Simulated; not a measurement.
Cell of (MgO)7/(ScN)7 rock salt (110) superlattice on MgO, relaxed at this level with a, b, angles of the cell held:

```
CELL_PARAMETERS angstrom
      3.00776     0.00000     0.00000
      0.00000     4.25361     0.00000
      0.00000     0.00000    22.08909
ATOMIC_POSITIONS crystal
  Mg 0.00000 0.00000 0.99724
  O  0.00000 0.50000 0.99949
  Mg 0.50000 0.50000 0.06776
  O  0.50000 0.00000 0.06713
  Mg 0.00000 0.00000 0.13497
  O  0.00000 0.50000 0.13520
  Mg 0.50000 0.50000 0.20331
  O  0.50000 0.00000 0.20331
  Mg 0.00000 0.00000 0.27165
  O  0.00000 0.50000 0.27141
  Mg 0.50000 0.50000 0.33886
  O  0.50000 0.00000 0.33948
  Mg 0.00000 0.00000 0.40937
  O  0.00000 0.50000 0.40713
  Sc 0.50000 0.50000 0.48126
  N  0.50000 0.00000 0.48129
  Sc 0.00000 0.00000 0.55369
  N  0.00000 0.50000 0.55344
  Sc 0.50000 0.50000 0.62907
  N  0.50000 0.00000 0.62915
  Sc 0.00000 0.00000 0.70331
  N  0.00000 0.50000 0.70331
  Sc 0.50000 0.50000 0.77755
  N  0.50000 0.00000 0.77747
  Sc 0.00000 0.00000 0.85292
  N  0.00000 0.50000 0.85317
  Sc 0.50000 0.50000 0.92536
  N  0.50000 0.00000 0.92532
```

Calculation: PBE (plane waves to 420 eV, PAW). No spin–orbit coupling. Its k-point mesh 10×7×2, Fermi–Dirac width 0.01 eV.

Give the plane-averaged electrostatic potential energy of an electron along the normal (the smooth PAW potential), about its mean over the cell.

(z (Å), V (eV)): (0.000, -3.75); (0.295, -0.11); (0.442, 2.58); (0.736, 5.76); (1.031, 2.25); (1.178, -0.48); (1.473, -3.78); (1.767, -1.23); (1.914, 1.42); (2.209, 5.33); (2.503, 2.42); (2.651, -0.27); (2.945, -3.80); (3.240, -1.55); (3.387, 1.08); (3.682, 5.36); (3.976, 3.11); (4.123, 0.43); (4.418, -3.62); (4.712, -2.07); (4.860, 0.45); (5.154, 5.12); (5.449, 3.66); (5.743, -1.57); (5.890, -3.41); (6.185, -2.60); (6.479, 2.44); (6.627, 4.67); (6.921, 3.92); (7.216, -1.25); (7.363, -3.21); (7.658, -2.74); (7.952, 2.27); (8.099, 4.67); (8.394, 4.83); (8.688, -0.13); (8.836, -2.52); (9.130, -3.42); (9.425, 0.96); (9.572, 3.54); (9.866, 4.73); (10.161, 0.64); (10.308, -2.32); (10.603, -5.88); (10.897, -3.41); (11.045, -0.62); (11.339, 3.63); (11.634, 2.53); (11.781, 0.07); (12.075, -5.00); (12.370, -5.08); (12.517, -2.90); (12.812, 2.67); (13.106, 4.44); (13.253, 3.45); (13.548, -1.78); (13.842, -5.75); (13.990, -5.53); (14.284, -1.03); (14.579, 3.71); (14.726, 4.28); (15.021, 1.45); (15.315, -4.07); (15.462, -5.64); (15.757, -4.05); (16.051, 1.47); (16.199, 3.55); (16.493, 3.70); (16.788, -1.05); (17.082, -5.54); (17.229, -5.74); (17.524, -1.76); (17.819, 3.46); (17.966, 4.45); (18.260, 2.65); (18.555, -2.92); (18.702, -5.09); (18.997, -4.99); (19.291, 0.09); (19.438, 2.55); (19.733, 3.63); (20.027, -0.64); (20.175, -3.43); (20.469, -5.88); (20.764, -2.30); (20.911, 0.66); (21.206, 4.74); (21.500, 3.52); (21.647, 0.94); (21.942, -3.42)
